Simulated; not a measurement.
CdSe in the wurtzite type, held in plane at the (0001) lattices named and relaxed along the normal at PBE; compressive side. Left out are strains over 5 %, unequal in-plane strains and gaps under 0.1 eV.

Methods: PBE (plane waves to 420 eV, PAW); HSE06 (plane waves to 420 eV, PAW). Geometries and values that name no level are of the first. No spin–orbit coupling; PBE gaps are too small against experiment. HSE06 ran on meshes of its own (6×6×3); its edges and gaps are taken over the mesh and over extra points off it, mostly where PBE has its edges.

| in-plane lattice of | in-plane strain (%) | HSE06 gap (eV) |
|---|---|---|
| CdS | -4.260 | 1.34 |
| CdSe -3 % | -3.000 | withheld |
| MgSe | -2.870 | 1.41 |
| CdSe -2 % | -2.000 | 1.44 |
| CdS +3 % | -1.380 | 1.45 |

Q: Fit y = a + b x to the rows shown by least squares, with x the second column and y the third, and predict the withheld row.

A: The fit gives a = 1.513 and b = 0.0392, with a root-mean-square miss of 0.008 on the rows shown. At x = -3.000 it predicts 1.40; the run gives 1.40, a miss of 0.00.
